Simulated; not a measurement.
# H2O on alpha-Al2O3(0001), fully hydroxylated

Substrate model: alpha-Al2O3(0001), fully hydroxylated, (sqrt3 x sqrt3)R30 cell, 3 oxygen layers, lowest OH layer fixed; cell 8.3 x 8.3 Å at 120°; about 4 Å thick over the host's atoms, 18 atoms held. The numbers are results of PBE-D3(BJ) (plane waves to 420 eV, PAW), not measurements. k mesh 1 x 1 x 1. The slab states were run without spin polarisation. No Hubbard U. Slab thickness, cell and mesh are as stated and are not converged limits. Electronic energies at 0 K: ends relaxed, saddle points by climbing-image NEB or a search from the band's top, no zero-point energy. The saddle order is not shown. The ends were relaxed from one prepared geometry each.

1. H2O attacks the fragment of NbCl5 (once exchanged) and HCl forms, starting from the surface left by an earlier step (NbCl5 exchanges a ligand with a surface O-H group and HCl forms), after HCl has left: barrier 0.72 eV forward and 0.81 eV back, reaction energy -0.09 eV. The reagent first adsorbs with -0.17 eV. Moving HCl into the gas changes the energy by +0.30 eV.
2. H2O attacks the fragment of NbCl5 (twice exchanged) and HCl forms, starting from the surface left by an earlier step (the surface fragment of NbCl5 exchanges a second ligand with a neighbouring O-H group), after HCl has left: the path is no single step: it dips on the way, to +0.10 eV against the start (images of the band, not relaxed states; only the highest image climbs, so other tops are lower bounds), and its highest point lies 0.45 eV over the start, 0.45 eV over the lowest state before it and 0.28 eV over the lowest state after it; reaction energy between the relaxed ends +0.17 eV (the top comes from a saddle search, the energies along the path from an unfinished band). The reagent first adsorbs with -0.13 eV.

A negative sign marks an exothermic change. Adsorption energies are against the free molecule and the surface state that the step starts from.

Here NbCl5 is the monomer.
